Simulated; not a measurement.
Here is the system:

```
Al2MgO4
1.0
    5.71370     0.00000     0.00000
    0.00000     5.71370     0.00000
    2.85685    -2.85685     4.04019
Mg Al O
2 4 8
Direct
  0.75000   0.75000   0.50000
  0.00000   0.00000   0.00000
  0.87500   0.37500   0.75000
  0.37500   0.37500   0.25000
  0.37500   0.37500   0.75000
  0.37500   0.87500   0.25000
  0.13872   0.58384   0.72256
  0.16616   0.61128   0.22256
  0.13872   0.13872   0.72256
  0.61128   0.61128   0.22256
  0.58384   0.13872   0.27744
  0.61128   0.16616   0.77744
  0.13872   0.13872   0.27744
  0.61128   0.61128   0.77744
```

Space group of this cell: Fd-3m, spinel. The cell is taken as given.

The current runs along the normal of the first two printed vectors, the (001) plane. All runs by the program, plane waves and PAW, without spin-orbit coupling; the base is r2SCAN.

```
run                                                      mean pressure (GPa)  gap (eV)  mid-gap κ (1/Å)
-------------------------------------------------------  -------------------  --------  ---------------
base                                                                     0.4      6.21            0.407
all lengths scaled by 0.98                                              14.8      6.80            0.435
all lengths scaled by 1.02                                             -10.7      5.65            0.381
lengths across the current scaled by 0.98, ions clamped                  9.7       [?]              [?]
lengths across the current scaled by 1.02, ions clamped                 -7.2       [?]              [?]
lengths along the current scaled by 0.97, ions clamped                   7.5       [?]              [?]
lengths along the current scaled by 1.03, ions clamped                  -5.3      5.89            0.388
```

Complete the blanks.


- lengths across the current scaled by 0.98, ions clamped, gap (eV): 6.58
- lengths across the current scaled by 0.98, ions clamped, mid-gap κ (1/Å): 0.421
- lengths across the current scaled by 1.02, ions clamped, gap (eV): 5.81
- lengths across the current scaled by 1.02, ions clamped, mid-gap κ (1/Å): 0.394
- lengths along the current scaled by 0.97, ions clamped, gap (eV): 6.47
- lengths along the current scaled by 0.97, ions clamped, mid-gap κ (1/Å): 0.429
